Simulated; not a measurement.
Unnamed-code run on RbBr (Fm-3m, 2 atoms in the cell): self-consistent single point.

Method: PBEsol, PAW files made with PBE (plane waves; the unnamed code).

```
CELL_PARAMETERS angstrom
      0.00000     3.45249     3.45249
      3.45249     0.00000     3.45249
      3.45249     3.45249     0.00000
ATOMIC_POSITIONS crystal
  Rb 0.00000 0.00000 0.00000
  Br 0.50000 0.50000 0.50000
```

Reference input (self-consistent single point, DFT, PBE, plane waves, PAW files): basis.ecutwfc = 30.9 Ry; kpoints.mp_grid.grid = 7 7 7; hamiltonian.xc = pbe; hamiltonian.pseudopotentials = {kind: paw} (the program's default PAW files); scf.occupations.method = fixed. This run's input differs from it in these lines:

Unnamed-code input:
```diff
@@ -14,3 +14,3 @@
 hamiltonian:
-  xc: pbe
+  xc: pbesol
   pseudopotentials: { paw: { folder: ./paw }, kind: paw }
```

Log, with long lists cut:

```
SCF iter   1: F=—  HF=-5957.542330 eV  |F-HF|=—  |Δ(HF+E_count)|=         —  Δρ=2.91e-2  dr2=1.40e0  ethr=3.10e-3  ⟨swp⟩=5.8  Hψ=1333  notcnv=0  defer=35
all-band conjugate gradients solve this SCF's bands
preconditioner: auto → none
SCF iter   2: F=—  HF=-5956.978099 eV  |F-HF|=—  |Δ(HF+E_count)|=   5.64e-1  Δρ=7.55e-3  dr2=7.74e-2  ethr=3.10e-3  ⟨swp⟩=3.0  Hψ=662  notcnv=0  defer=35
SCF iter   3: F=—  HF=-5956.969715 eV  |F-HF|=—  |Δ(HF+E_count)|=   8.38e-3  Δρ=3.26e-3  dr2=1.01e-2  ethr=4.84e-4  ⟨swp⟩=2.0  Hψ=342  notcnv=0  defer=38
SCF iter   4: F=—  HF=-5956.975807 eV  |F-HF|=—  |Δ(HF+E_count)|=   6.09e-3  Δρ=8.72e-4  dr2=8.46e-4  ethr=6.32e-5  ⟨swp⟩=3.0  Hψ=423  notcnv=0  defer=38
SCF iter   5: F=—  HF=-5956.976712 eV  |F-HF|=—  |Δ(HF+E_count)|=   9.06e-4  Δρ=9.98e-5  dr2=1.34e-5  ethr=5.29e-6  ⟨swp⟩=3.4  Hψ=443  notcnv=0  defer=38
SCF iter   6: F=—  HF=-5956.976737 eV  |F-HF|=—  |Δ(HF+E_count)|=   2.44e-5  Δρ=1.56e-5  dr2=4.22e-7  ethr=8.35e-8  ⟨swp⟩=2.0  Hψ=429  notcnv=0  defer=38
SCF iter   7: F=-5956.976737 eV  HF=-5956.976737 eV  |F-HF|=4.18e-9  |Δ(HF+E_count)|=   1.13e-7  Δρ=2.22e-6  dr2=7.34e-9  ethr=6.25e-10  ⟨swp⟩=9.2  Hψ=1603  notcnv=0
SCF 1 converged in 7 iterations: F = -5956.976737 eV  dr2 = 7.34e-9
Free energy (F): -5956.976737 eV
Internal energy: -5956.976737 eV  (E = F + TS)
E sigma→0 (E₀):  -5956.976737 eV
Fermi energy:    1.002105 eV
--- Forces (eV/Å), atoms counted from 1 ---
  atom   1  Rb    -0.00000000     0.00000000     0.00000000
  atom   2  Br     0.00000000     0.00000000     0.00000000
--- Stress (GPa, compression-positive) ---
       -0.341556       0.000000      -0.000000
       -0.000000      -0.341556      -0.000000
       -0.000000       0.000000      -0.341556
  P = ⅓ Tr σ = -0.3416 GPa (-3.416 kbar)
  The stress holds the Pulay correction. Without it, at fixed plane waves, as pw.x and ABINIT print it: P = -0.3465 GPa
```

The run converged in 7 iterations. Against the reference run the pressure goes from 0.65 to -0.34 GPa and the gap on the mesh goes from 4.308 to 4.164 eV.

The starting cell comes from a database of computed structures (which also holds hypothetical and non-ambient phases and stackings), without a prior relaxation at this level. Its lattice was rescaled by a random factor within 2.5 % of one. The unnamed code's pressure includes its estimate of the finite-basis (Pulay) stress.
